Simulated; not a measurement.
L1₂ (Cu3Au-type) Cu₃Au, treated with r²SCAN+rVV10 (plane waves, PAW).

Settings: plane-wave cutoff 560 eV, 14×14×14 k mesh, Fermi–Dirac smearing 0.05 eV, no spin polarisation, scalar-relativistic PAW data made under PBE.

Cell (relaxed at this level):

```cif
data_AuCu3
_chemical_formula_sum 'Cu3 Au1'
_space_group_name_H-M_alt 'Pm-3m'
_space_group_IT_number 221
_space_group_name_Hall '-P 4 2 3'
_cell_length_a 3.71668
_cell_length_b 3.71668
_cell_length_c 3.71668
_cell_angle_alpha 90.000
_cell_angle_beta 90.000
_cell_angle_gamma 90.000
loop_
_atom_site_label
_atom_site_type_symbol
_atom_site_symmetry_multiplicity
_atom_site_Wyckoff_symbol
_atom_site_fract_x
_atom_site_fract_y
_atom_site_fract_z
_atom_site_occupancy
Cu1 Cu 3 c 0.00000 0.50000 0.50000 1
Au1 Au 1 a 0.00000 0.00000 0.00000 1
```

### Question
Give the computed bulk modulus and pressure derivative B′ of the bulk modulus.

### Answer

- bulk modulus = 170 GPa
- pressure derivative B′ of the bulk modulus = 5.3

The run finds no gap.

Spin–orbit coupling is not included; it can shift volumes and moduli of such heavy elements.

The computed numbers hold no vibrational or temperature effects.

Cost on a shared machine: around 7 core-minutes (rough).

The program is a quantum-chemistry and plane-wave code.
